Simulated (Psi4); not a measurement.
Psi4 1.11, PBE0/def2-svp, scf_type pk: CC([SiH3])([SiH3])CO, 18 atoms. The geometry is a generated start, not checked to be a minimum at this level.

| Quantity | Result |
|---|---|
| task | energy |
| method | pbe0 |
| basis | def2-svp |
| memory | 7 GB |
| e_convergence | 1e-08 |
| d_convergence | 1e-07 |
| guess | auto, which took SAD (default) |
| diis_max_vecs | 10 (default) |
| scf_initial_accelerator | adiis (default) |
| dft_radial_points | 75 (default) |
| dft_spherical_points | 302 (default) |
| basis functions | 152 |
| grid points | 380505 |

```xyz
18

C      0.1655    -0.0884    -1.7414
C      0.0167    -0.0128    -0.1969
Si    -0.6404     1.7025     0.3457
Si     1.7302    -0.0257     0.6587
C     -0.8935    -1.1825     0.2375
O     -1.1003    -1.2118     1.6421
H      0.8016     0.7118    -2.1410
H      0.6119    -1.0419    -2.0503
H     -0.8094    -0.0058    -2.2380
H     -0.6946     1.8789     1.8192
H     -2.0117     1.8678    -0.2034
H      0.1927     2.7801    -0.2498
H      2.6035     1.0226     0.0686
H      1.6608     0.1617     2.1302
H      2.3788    -1.3329     0.3763
H     -1.8779    -1.1076    -0.2406
H     -0.4547    -2.1452    -0.0526
H     -1.6791    -1.9707     1.8357
```
Charge 0, spin multiplicity 1.

The reference run uses exact four-centre integrals (scf_type = pk). One run each, on a shared machine, so no times are given.

Settings tried, all else as in the reference:
- scf_type = dfdirj+cosx, cosx_radial_points_final = 75, cosx_spherical_points_final = 302
- scf_type = cd, cholesky_tolerance = 1e-06
- scf_type = cd, cholesky_tolerance = 0.001
- scf_type = cd, cholesky_tolerance = 0.0001 (default)
- scf_type = dfdirj+cosx, cosx_radial_points_final = 50, cosx_spherical_points_final = 194
- scf_type = cd, cholesky_tolerance = 0.01
- scf_type = cd, cholesky_tolerance = 1e-05
- scf_type = dfdirj+snlink
- scf_type = dfdirj+link
- scf_type = mem_df
- scf_type = dfdirj+cosx, cosx_radial_points_final = 25, cosx_spherical_points_final = 50
- scf_type = dfdirj+cosx

Which of these stay within 0.10 meV/atom in energy of the reference run?

Within it: scf_type = cd, cholesky_tolerance = 1e-06. Outside: scf_type = mem_df; scf_type = cd, cholesky_tolerance = 1e-05; scf_type = dfdirj+cosx, cosx_radial_points_final = 75, cosx_spherical_points_final = 302; scf_type = dfdirj+cosx; scf_type = dfdirj+cosx, cosx_radial_points_final = 50, cosx_spherical_points_final = 194; scf_type = dfdirj+link; scf_type = dfdirj+snlink; scf_type = cd, cholesky_tolerance = 0.0001 (default); scf_type = cd, cholesky_tolerance = 0.001; scf_type = dfdirj+cosx, cosx_radial_points_final = 25, cosx_spherical_points_final = 50; scf_type = cd, cholesky_tolerance = 0.01.

```csv
setting,energy against the reference
"scf_type = cd, cholesky_tolerance = 1e-06",−0.015 meV/atom
scf_type = mem_df,−0.16 meV/atom
"scf_type = cd, cholesky_tolerance = 1e-05",−0.17 meV/atom
"scf_type = dfdirj+cosx, cosx_radial_points_final = 75, cosx_spherical_points_final = 302",−0.27 meV/atom
scf_type = dfdirj+cosx,−0.27 meV/atom
"scf_type = dfdirj+cosx, cosx_radial_points_final = 50, cosx_spherical_points_final = 194",−0.29 meV/atom
scf_type = dfdirj+link,−0.29 meV/atom
scf_type = dfdirj+snlink,−0.31 meV/atom
"scf_type = cd, cholesky_tolerance = 0.0001 (default)",−1.7 meV/atom
"scf_type = cd, cholesky_tolerance = 0.001",−2.7 meV/atom
"scf_type = dfdirj+cosx, cosx_radial_points_final = 25, cosx_spherical_points_final = 50",+6.0 meV/atom
"scf_type = cd, cholesky_tolerance = 0.01",+12 meV/atom
```

Total energies are compared; such shifts often cancel in part in energy differences. The DFDIRJ builders fit J, which adds its shift to that of exchange. Psi4 runs the final COSX grid once, on the density of the start grid. Also tried and not ranked: scf_type = direct (same energy as a listed run). The tolerance is a choice made for this comparison.
